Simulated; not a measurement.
Functionals compared on the (010) surface of monoclinic ZrO2 in its 1x1 cell (cut with top plane Zr, bottom plane Zr), outermost plane spacing 0.68 Å in the ideal cut, in the program (plane waves, PAW). The structure was relaxed with PBE; the other rows are single points on it, each with its references at the same level. Cutoff 420 eV (500 eV for r2SCAN). Ionisation potential less electron affinity is the bulk band gap; PBE's edges come from a band calculation, the others move with the bulk's levels on the slab's mesh. HSE06 used the coarser mesh 3x3x1.

Model: 30-atom slab, O20Zr10, 12.6 Å thick at the start, 5x5x1 mesh, Fermi-Dirac 0.025 eV, dipole correction, all atoms relaxed; symmetry of the start imposed; no spin, no spin-orbit, no U. These notes are the PBE run's.

A dash marks a value that is undefined for that row or was read on another mesh.

```
functional  surface energy (J/m²)  ionisation potential (eV)  electron affinity (eV)  gap of the slab on its k-mesh (eV)  highest filled level below the top vacuum level (eV)         rough cost of the single point
----------  ---------------------  -------------------------  ----------------------  ----------------------------------  ----------------------------------------------------  -------------------------------------
PBE                          2.19                       3.46                   -0.19                                1.97                                                  3.62                                      –
LDA                           ___                        ___                     ___                                 ___                                                   ___                 roughly 5 core-minutes
PBEsol                       2.36                       3.49                   -0.09                                2.10                                                  3.66  about 5 core-minutes (a rough figure)
RPBE                         1.95                       3.32                   -0.38                                1.84                                                  3.49  about 5 core-minutes (a rough figure)
r2SCAN                       2.54                       3.57                   -0.56                                2.48                                                  3.74          around 9 core-minutes (rough)
HSE06                        2.43                       4.16                   -1.04                                   –                                                     –           very roughly 40 core-minutes
```

Q: Fill in the missing entries.

A: 
- LDA, surface energy (J/m²): 2.59
- LDA, ionisation potential (eV): 3.80
- LDA, electron affinity (eV): 0.27
- LDA, gap of the slab on its k-mesh (eV): 2.09
- LDA, highest filled level below the top vacuum level (eV): 3.97

The program is a first-principles code.
